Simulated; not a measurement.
NbO (Pm-3m), PBEsol, DFPT electron-phonon coupling, linearised Boltzmann equation: phonon-limited resistivity 14.7 μΩ·cm at 300 K, current-weighted mean free path 9.1 nm, Drude plasma energy 5.59 eV.

Task: What is the classical skin depth at 1 GHz (nonmagnetic, μ₀ = 1.257×10⁻⁶ H/m)?

Result: δ = √(ρ/(π f μ₀)) = 6100 nm.

Task: Estimate the resistivity of a 40 nm square wire with diffuse walls from ρ ≈ ρ₀(1 + 3ℓ/4d).

Result: 1 + 0.75 × 9.1/40 = 1.17, so ρ ≈ 17.2 μΩ·cm and a line 1 μm long has 108 Ω. The formula is the free-electron limit for d well above ℓ; grain boundaries add to it.

Task: What Drude relaxation time do resistivity and plasma energy imply?

Result: ω_p = 8.49e15 s⁻¹, so τ = 1/(ε₀ ω_p² ρ) = 10.7 fs, a damping ħ/τ of 61.8 meV.

A metal at this level (no band gap). Only scattering by harmonic phonons is included (no impurities, grain boundaries, electron-electron scattering or thermal expansion). Spin-orbit coupling is left out. The run warned that the eigensolver left some states short of its tolerance. Halving the electron mesh (20x20x20) moves the resistivity by up to 6 % at 300 K, the mean free path by up to 2 %. Smearing 0.20 eV; phonons on a 3x3x3 q mesh, which this run doesn't test.

Formula and space group known from diffraction (Crystallography Open Database), not checked to be the room-temperature form: NbO (Pm-3m).
